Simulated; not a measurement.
AlP in the zinc blende type, held in plane at the (110) lattices named and relaxed along the normal at PBE; tensile side. Left out are strains over 5 %, unequal in-plane strains and gaps under 0.1 eV.

Methods: PBE (plane waves to 420 eV, PAW); HSE06 (plane waves to 420 eV, PAW). Geometries and values that name no level are of the first. Scalar-relativistic, without spin–orbit coupling, which moves the edges only slightly in a compound of elements as light as Al and P. HSE06 ran on meshes of its own (5×4×5); its edges and gaps are taken over the mesh and over extra points off it, mostly where PBE has its edges.

| in-plane lattice of | in-plane strain (%) | HSE06 gap (eV) |
|---|---|---|
| Si +1 % | 0.3300 | 2.30 |
| Si +2 % | 1.320 | withheld |
| Si +3 % | 2.320 | 2.17 |
| BeTe | 2.830 | 2.14 |
| AlAs | 4.010 | 2.08 |

**Question.** Fit y = a + b x to the rows shown by least squares, with x the second column and y the third, and predict the withheld row.

**Answer.** The fit gives a = 2.316 and b = -0.0604, with a root-mean-square miss of 0.005 on the rows shown. At x = 1.320 it predicts 2.24; the run gives 2.24, a miss of 0.00.
